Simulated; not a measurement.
Consider this model of molten Si₂₄O₅₀Ge. The frame is taken from the liquid, at a set temperature of 3500 K (mean kinetic temperature of the stretch 3518 K), run with the CHGNet potential and a short-range wall. O atoms were pushed apart under 1.9 Å during the dynamics, to hinder bonds among them. The volume is set by the preparation, not predicted. It is a model cell: composition and starting density were chosen by hand, and all elements were melted together. Levels lie close to the Fermi energy in this frame, and no moments were tried. The stretch lasted under a few ps.

```xyz
75
Lattice="10.4185 0.0000 0.0000 0.0000 10.4185 0.0000 0.0000 0.0000 10.4185" Properties=species:S:1:pos:R:3 pbc="T T T"
Si     8.8952     2.1859     8.9812
Si     1.2813     1.4350     7.7730
Si     8.4703     8.1713     7.7404
Si     7.6928     2.4040     5.7558
Si     3.8852     1.3022     0.6407
Si    10.1699     5.7495     2.4162
Si    10.4179     7.0145     9.8684
Si     7.4441     4.6132     8.8705
Si     3.4894     4.3319     0.3958
Si     7.5914     4.8674     4.0647
Si     2.8365     4.6258     3.6026
Si     6.1456     5.4544     0.8257
Si     2.9436     0.3946     3.1379
Si     1.8966     4.1520     6.3676
Si     6.1443     9.4184     2.7040
Si     9.7610     5.4961     7.3126
Si     2.0527     9.4568     9.6127
Si     0.5003     8.8685     3.4785
Si     9.0677     0.2813     4.0115
Si     2.2460    10.1576     5.6864
Si     5.6048     6.1345     3.7022
Si     3.9735     5.5637     7.6776
Si     6.3024    10.3730    10.0701
Si     3.9779     8.5347     8.1364
O      3.7542     4.0787     7.1112
O      7.3259     9.3860     7.1056
O      1.6688     2.9193     7.2370
O      1.1024     8.3549    10.2797
O      8.4011     2.3784     7.3946
O      0.1863     4.5161     6.5091
O      4.9285     4.1894     1.0410
O      6.7239     5.3805     2.7376
O      7.3252     5.5233    10.2220
O      2.8393     7.9420     8.9579
O      8.5227     3.5672     9.7022
O      2.2440     0.3077     8.3842
O      9.7771     6.5664     0.8981
O      0.8067     0.6044     6.2797
O      3.6559     9.2043     6.6358
O      8.3082     3.7577     4.7739
O      0.8349     4.6457     2.9969
O      5.1151     9.4549     9.0673
O      5.0634     6.6529     0.5281
O      5.7049     7.5217     3.3041
O      3.6510     1.6450     2.2466
O      4.0479     5.7447     4.0144
O      7.6149    10.3217     3.2922
O      6.6827     5.7254     5.0102
O      1.5942    10.0117     2.8406
O      3.2303     4.9326     9.4078
O      4.4183     9.3900     2.7395
O      3.0991     0.0063     0.0517
O      2.7285     4.1454     2.1339
O      9.0077     5.6492     3.6526
O      0.2682     6.0892     8.4552
O      9.0577     8.0327     9.4051
O      7.6739     0.6867     9.3999
O      0.1117     2.0032     8.8600
O      8.5913     1.1969     5.2473
O      2.3477     5.6560     7.0213
O      6.3127     9.7169     1.1743
O      3.0182     0.7908     4.7688
O      9.2988     7.4818     6.5455
O      4.8050     7.0659     7.8810
O      8.3105     5.6556     7.9147
O      2.3973     3.8566     4.9236
O      5.4078     1.1956     0.0038
O      5.9523     4.3668     8.3027
O      9.3902     9.1576     4.4824
O      3.0386     2.5588     0.0049
O      1.6520     8.8287     4.7286
O      0.2660     7.5706     2.6888
O      6.0556     2.6925     5.6357
O     10.1610     0.6807     3.0879
Ge     4.8860     2.4556     7.4538
```

All values below come from PBE, scalar-relativistic without spin-orbit coupling (plane waves to 420 eV, PAW). Sampling: the zone centre alone; Fermi-Dirac width 0.1 eV; no spin polarisation. One k-point is coarse where levels lie close to the Fermi energy, as here: forces can move by some tenths of an eV/Å on a denser mesh.

### Question
What static pressure (without the ions' kinetic part) does the frame have on this sampling and cutoff?

### Answer
-2.74 GPa

### Question
Give the DFT forces beside those of the CHGNet potential, and the mean absolute difference of the components.

### Answer

| atom | Fx | Fy | Fz | Fx CHGNet | Fy CHGNet | Fz CHGNet |
|---|---|---|---|---|---|---|
| Si1 | -1.80 | -3.41 | -2.90 | -1.63 | -3.18 | -3.15 |
| Si2 | -2.93 | 1.03 | -2.05 | -2.45 | 1.08 | -1.91 |
| Si3 | -1.15 | 2.83 | -0.71 | -0.91 | 2.44 | -0.11 |
| Si4 | 0.18 | 1.49 | 1.13 | 0.66 | 1.61 | 1.28 |
| Si5 | -0.89 | 1.38 | -1.71 | -0.94 | 1.04 | -2.10 |
| Si6 | 0.54 | 4.19 | 2.91 | 0.26 | 3.68 | 2.89 |
| Si7 | -1.68 | 3.28 | -1.20 | -1.24 | 3.13 | -0.64 |
| Si8 | -0.49 | 0.00 | 0.40 | -0.31 | 0.05 | 0.82 |
| Si9 | -1.55 | -4.79 | 1.24 | -1.96 | -5.02 | 1.07 |
| Si10 | 3.39 | 3.56 | -1.19 | 3.92 | 3.90 | -1.72 |
| Si11 | -1.14 | 1.95 | -0.08 | -1.31 | 1.44 | 0.22 |
| Si12 | -5.41 | 1.41 | 1.11 | -5.16 | 1.28 | 1.15 |
| Si13 | 3.45 | -1.66 | -0.41 | 3.22 | -1.95 | -0.60 |
| Si14 | 0.27 | 5.30 | 3.11 | -0.14 | 4.65 | 2.97 |
| Si15 | -1.07 | -0.98 | 2.14 | -0.65 | -0.65 | 1.81 |
| Si16 | 0.46 | 5.11 | -0.86 | 0.18 | 5.27 | -1.21 |
| Si17 | 3.56 | -0.65 | -0.12 | 3.29 | -0.07 | -0.18 |
| Si18 | -0.21 | 2.26 | 4.01 | 0.26 | 1.74 | 3.59 |
| Si19 | -4.94 | -2.78 | 2.87 | -4.96 | -2.06 | 2.47 |
| Si20 | -1.50 | -4.68 | 1.52 | -1.64 | -4.57 | 1.06 |
| Si21 | -0.89 | -2.98 | 4.44 | -0.35 | -2.92 | 4.42 |
| Si22 | -2.37 | 1.84 | 3.16 | -2.19 | 1.93 | 3.94 |
| Si23 | -0.10 | -1.64 | -1.87 | -0.40 | -1.81 | -1.61 |
| Si24 | 6.69 | 0.97 | -3.22 | 6.25 | 1.28 | -2.60 |
| O25 | 3.44 | -3.89 | -1.50 | 3.95 | -4.06 | -1.45 |
| O26 | 2.89 | -3.38 | 2.40 | 2.46 | -3.03 | 2.11 |
| O27 | 0.60 | -5.15 | 2.44 | 0.72 | -4.81 | 1.97 |
| O28 | -3.46 | -0.59 | 0.72 | -3.65 | -0.64 | 0.49 |
| O29 | -1.28 | 1.10 | -0.76 | -1.57 | 1.10 | -0.85 |
| O30 | 0.15 | -1.08 | -2.59 | 0.13 | -1.07 | -2.87 |
| O31 | 4.71 | 0.70 | 0.26 | 5.10 | 1.20 | -0.02 |
| O32 | -1.25 | -2.60 | -4.75 | -1.83 | -2.85 | -4.75 |
| O33 | 0.73 | 0.19 | 0.76 | 0.54 | -0.06 | 0.87 |
| O34 | -3.14 | 2.88 | 1.88 | -3.08 | 2.78 | 1.58 |
| O35 | -0.64 | -0.16 | -0.36 | -0.90 | -0.10 | -0.69 |
| O36 | -1.42 | -1.44 | 0.90 | -1.82 | -1.63 | 0.43 |
| O37 | 0.95 | -3.69 | -0.41 | 1.31 | -3.76 | -0.21 |
| O38 | 3.02 | -0.44 | 1.70 | 2.96 | -0.54 | 1.68 |
| O39 | -2.35 | 1.67 | -0.47 | -2.40 | 1.63 | -0.50 |
| O40 | 0.67 | -6.51 | 3.38 | 0.29 | -7.20 | 3.53 |
| O41 | -1.39 | 2.47 | -0.14 | -1.30 | 2.85 | -0.29 |
| O42 | 1.31 | 0.18 | -0.03 | 1.48 | 0.05 | -0.14 |
| O43 | 1.55 | -1.13 | 1.21 | 1.26 | -1.32 | 1.35 |
| O44 | 2.22 | 9.52 | -2.47 | 2.23 | 9.66 | -2.35 |
| O45 | -0.72 | -2.47 | 1.35 | -0.65 | -2.96 | 1.60 |
| O46 | -1.40 | -2.20 | -0.78 | -1.73 | -2.51 | -1.13 |
| O47 | -4.71 | -1.85 | -1.53 | -5.04 | -2.03 | -1.19 |
| O48 | -3.31 | 0.99 | 0.41 | -3.67 | 1.15 | 0.86 |
| O49 | 1.43 | 0.25 | -2.76 | 1.56 | 0.83 | -3.37 |
| O50 | 0.21 | 2.12 | -1.26 | 0.47 | 2.47 | -1.13 |
| O51 | -0.46 | 3.54 | 1.62 | -1.27 | 3.92 | 2.05 |
| O52 | -1.54 | -2.09 | 1.74 | -1.27 | -2.00 | 2.49 |
| O53 | 2.59 | 0.10 | -4.33 | 3.12 | 0.36 | -4.67 |
| O54 | 0.74 | 0.71 | -3.07 | 0.50 | 1.06 | -2.94 |
| O55 | 1.40 | 1.54 | 4.87 | 1.43 | 1.81 | 5.25 |
| O56 | -0.25 | -0.27 | -2.90 | -0.37 | -0.28 | -3.43 |
| O57 | 1.14 | 0.87 | 0.43 | 1.23 | 0.59 | 0.72 |
| O58 | -0.85 | -1.69 | 0.48 | -0.89 | -1.95 | 0.67 |
| O59 | -0.33 | 0.25 | 0.02 | -0.39 | 0.03 | -0.29 |
| O60 | 0.43 | 1.69 | -0.84 | 0.63 | 1.46 | -1.04 |
| O61 | 1.71 | -0.86 | -2.71 | 2.18 | -0.92 | -3.37 |
| O62 | 0.84 | 0.62 | -1.86 | 1.06 | 0.80 | -1.79 |
| O63 | 0.48 | -2.08 | 1.36 | 0.76 | -2.60 | 1.62 |
| O64 | -0.88 | -2.99 | -1.39 | -0.54 | -3.62 | -1.77 |
| O65 | -2.27 | -2.22 | 0.07 | -2.41 | -1.82 | 0.05 |
| O66 | 0.53 | -0.72 | -2.83 | 0.64 | -0.47 | -2.36 |
| O67 | -2.51 | 3.07 | 1.23 | -2.68 | 3.60 | 1.24 |
| O68 | 0.30 | -1.18 | -0.10 | 0.33 | -0.97 | -0.36 |
| O69 | 3.07 | -0.50 | -1.27 | 2.90 | -0.42 | -1.13 |
| O70 | 1.12 | 2.45 | 0.10 | 1.11 | 2.76 | 0.20 |
| O71 | 0.35 | 0.75 | 2.84 | 0.53 | 0.48 | 3.89 |
| O72 | 0.42 | -2.98 | -0.02 | 0.28 | -2.42 | -0.17 |
| O73 | 1.14 | -1.09 | 1.76 | 1.05 | -1.16 | 2.01 |
| O74 | 2.44 | 2.52 | -3.40 | 2.46 | 1.97 | -2.94 |
| Ge75 | 1.15 | 2.05 | -1.12 | 1.01 | 2.36 | -1.31 |
(forces in eV/Å)
Mean absolute difference 0.270 eV/Å against an r.m.s. DFT component of 2.32 eV/Å.
